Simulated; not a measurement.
Consider NbN in the rock salt structure (space group Fm-3m, No. 225; a = 4.380 Å).

Structures relaxed with plane-wave PAW DFT at the PBEsol level (unnamed code 420 eV), without spin-orbit coupling.

Base:

Simulated powder pattern, Cu Kα1, λ = 1.54056 Å (kinematic, ideal powder, no thermal factors, no anomalous dispersion; the 8 strongest lines at most, above 2 %, up to 2θ = 90°):

```
2θ (°)  I/Imax (%)    hkl
------  ----------  -----
35.47          100  (111)
41.18           86  (200)
59.66           54  (220)
71.36           41  (311)
75.06           18  (222)
89.41          8.8  (400)
```

One thing is altered: an isotropic linear strain of −1.88 %; the atoms relax in the strained cell.

Task: How do the reflections move or split?

Result: 
Simulated powder pattern, Cu Kα1, λ = 1.54056 Å (kinematic, ideal powder, no thermal factors, no anomalous dispersion; the 8 strongest lines at most, above 2 %, up to 2θ = 90°):

```json
[
 {"2θ (°)": "36.17", "d (Å)": "2.481", "I/Imax (%)": "100", "hkl": "(111)"},
 {"2θ (°)": "42.01", "d (Å)": "2.149", "I/Imax (%)": "85", "hkl": "(200)"},
 {"2θ (°)": "60.92", "d (Å)": "1.519", "I/Imax (%)": "53", "hkl": "(220)"},
 {"2θ (°)": "72.94", "d (Å)": "1.296", "I/Imax (%)": "40", "hkl": "(311)"},
 {"2θ (°)": "76.76", "d (Å)": "1.241", "I/Imax (%)": "18", "hkl": "(222)"}
]
```

The indices refer to the base's conventional cell; one index is shown for lines that coincide.

Whether these cells are dynamically stable was not tested. The final runs are not spin-polarised.
